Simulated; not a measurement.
```yaml
crystal:
  lattice:
    - [4.05397, 0.00000, 0.00000]
    - [0.00000, 5.73216, 0.00000]
    - [0.00000, 0.00000, 29.59223]
  atoms:
    - { symbol: Zn, position: [0.00000, 0.98361, 0.99921] }
    - { symbol: Se, position: [0.50000, 0.22964, 0.00260] }
    - { symbol: Zn, position: [0.50000, 0.48519, 0.06993] }
    - { symbol: Se, position: [0.00000, 0.73402, 0.06835] }
    - { symbol: Zn, position: [0.00000, 0.98290, 0.13720] }
    - { symbol: Se, position: [0.50000, 0.23284, 0.13784] }
    - { symbol: Zn, position: [0.50000, 0.48371, 0.20605] }
    - { symbol: Se, position: [0.00000, 0.73373, 0.20605] }
    - { symbol: Zn, position: [0.00000, 0.98290, 0.27489] }
    - { symbol: Se, position: [0.50000, 0.23284, 0.27425] }
    - { symbol: Zn, position: [0.50000, 0.48519, 0.34217] }
    - { symbol: Se, position: [0.00000, 0.73402, 0.34374] }
    - { symbol: Zn, position: [0.00000, 0.98361, 0.41289] }
    - { symbol: Se, position: [0.50000, 0.22964, 0.40950] }
    - { symbol: Hg, position: [0.50000, 0.50169, 0.48226] }
    - { symbol: S, position: [0.00000, 0.77799, 0.48110] }
    - { symbol: Hg, position: [0.00000, 0.00618, 0.55599] }
    - { symbol: S, position: [0.50000, 0.27927, 0.55744] }
    - { symbol: Hg, position: [0.50000, 0.50656, 0.63193] }
    - { symbol: S, position: [0.00000, 0.78036, 0.63106] }
    - { symbol: Hg, position: [0.00000, 0.00365, 0.70605] }
    - { symbol: S, position: [0.50000, 0.27841, 0.70605] }
    - { symbol: Hg, position: [0.50000, 0.50656, 0.78017] }
    - { symbol: S, position: [0.00000, 0.78036, 0.78104] }
    - { symbol: Hg, position: [0.00000, 0.00618, 0.85611] }
    - { symbol: S, position: [0.50000, 0.27927, 0.85466] }
    - { symbol: Hg, position: [0.50000, 0.50169, 0.92983] }
    - { symbol: S, position: [0.00000, 0.77799, 0.93099] }
```

These are PBE (plane waves to 420 eV, PAW) values and carry that method's errors. No spin–orbit coupling; with elements this heavy it can move edges by tenths of an eV. Its k-point mesh 8×6×1, Fermi–Dirac width 0.01 eV.

Question: This cell holds two materials in layers. Name them, and give its gap.

Answer: A (110) superlattice of 7 layers of ZnSe and 7 of HgS (both in the zinc blende type), in-plane lattice that of ZnSe; the cell holds Zn7Se7Hg7S7 (HgS held in this type, which need not be the stable form).
- strain of bulk HgS held on this lattice, in plane and along the normal = -4.32 %, then +4.27 %
- PBE gap of the superlattice over the mesh and listed points off it = under 0.05 eV
